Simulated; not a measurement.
Functionals compared on SiH3 on the 1x1 (100) surface of rock-salt TiC (cut with top plane C + Ti), one in a 2x2 cell, started at the site 'top C', in the program (plane waves, PAW). The structure was relaxed with PBE; the other rows are single points on it, each with its references at the same level. Cutoff 420 eV (500 eV for r2SCAN).

Host crystal: rock-salt TiC, a metal or without a clear band gap (PBE).

Model: 36-atom slab, 6.6 Å thick at the start under the adsorbate (thin: gaps and levels are the slab's own), 5x5x1 mesh, Fermi-Dirac 0.1 eV, dipole correction, 16 atoms held, the rest relaxed; symmetry of the start imposed; spin-polarised, no spin-orbit, no U, no dispersion correction. The starting moment vanished. At the end it is bonded to C + 2 Ti. In PBE it is, or lies within 0.03 eV of, the lowest of the starts that converged. These notes are the PBE run's. r2SCAN: The program's check for a lower electronic state was not made. Adsorption energies are against SiH4(g) − ½ H2(g). A negative adsorption energy means that the adsorbate is more stable on the surface than in its reference.

```csv
functional,adsorption energy (eV),work function of the top face (eV),change of the work function (eV),magnetic moment of the cell (μB),rough cost of the single point
PBE,-1.12,3.93,-0.52,0.00,–
RPBE,[?],[?],[?],0.00,about 21 core-minutes (a rough figure)
r2SCAN,-1.32,3.93,-0.58,0.00,around 40 core-minutes (rough)
```

Task: Complete the blanks.

Result: 
- RPBE, adsorption energy (eV): -0.76
- RPBE, work function of the top face (eV): 3.83
- RPBE, change of the work function (eV): -0.46

The program is a code for electronic structure.
